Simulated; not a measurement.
Base system: PbF2 in the fluorite structure (space group Fm-3m, No. 225; a = 6.001 Å). Axes: x, y, z lie along the cube axes.

Method: PBE/PAW, no SOC.

One thing is altered: every lattice vector is stretched by 1.00 %, atoms relaxed at fixed cell.

Problem. Predict the stress tensor and what it implies for the stiffness.

Solution. Stress of the strained cell less that of the base (GPa, compression positive):
```
  -1.85    0.00    0.00
   0.00   -1.85    0.00
   0.00    0.00   -1.85
```

Then B = −ΔP/(ΔV/V₀) with ΔV/V₀ = 0.0303 gives secant stiffness values (nonlinear terms included at this strain): B ≈ 61 GPa.

No phonon test of stability was made.
